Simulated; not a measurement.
**(Si,Ti)O2: TiO₄Si**

A 24-atom cell of (Si,Ti)O2 started in the tetragonal zirconia type structure, site fractions Si 0.500, Ti 0.500, short-range order +0.33 among the nearest mixed sites of the first mixed sublattice (0 is random, a negative value favours unlike neighbours), space group P2/c at the end, reached from a start without symmetry. This is a hypothetical ordered cell, and it has left the zirconia type on relaxing: the cations have six oxygen neighbours on average, not eight.

Computed with PBE (plane waves to 420 eV, PAW). No spin–orbit coupling; the runs are not spin-polarised; PBE gaps are too small against experiment. Its k-point mesh 5×5×2, Fermi–Dirac width 0.01 eV.

| Property | Value |
|---|---|
| volume per atom | 9.12 Å³ |
| O–Ti bonds (within 1.22 times the sum of covalent radii) | 1.956 Å on average, from 1.902 to 2.068 (24) |
| O–Si bonds (within 1.22 times the sum of covalent radii) | 1.834 Å on average, from 1.791 to 1.861 (24) |
| PBE gap over the mesh and listed points off it | 2.02 eV |

```
CELL_PARAMETERS angstrom
      3.02494     3.06066    -0.00016
     -3.31721     3.35064     0.00016
      0.00071     0.00015    10.78943
ATOMIC_POSITIONS crystal
  Ti 0.49755 0.00013 0.30728
  Si 0.49751 0.00012 0.78412
  Ti 0.99755 0.50013 0.21681
  Si 0.99751 0.50012 0.69675
  Ti 0.99751 0.00013 0.03606
  Si 0.99751 0.00012 0.55612
  Ti 0.49752 0.50013 0.94559
  Si 0.49752 0.50013 0.46875
  O  0.23239 0.83369 0.18715
  O  0.22559 0.82963 0.68158
  O  0.76265 0.16654 0.18715
  O  0.76941 0.17062 0.68158
  O  0.25883 0.82418 0.45139
  O  0.27439 0.84533 0.91498
  O  0.73621 0.17606 0.45139
  O  0.72066 0.15494 0.91499
  O  0.23239 0.33369 0.06571
  O  0.22559 0.32962 0.57130
  O  0.76264 0.66656 0.06572
  O  0.76943 0.67063 0.57130
  O  0.27436 0.34532 0.33789
  O  0.25880 0.32419 0.80149
  O  0.72068 0.65492 0.33788
  O  0.73623 0.67606 0.80149
```
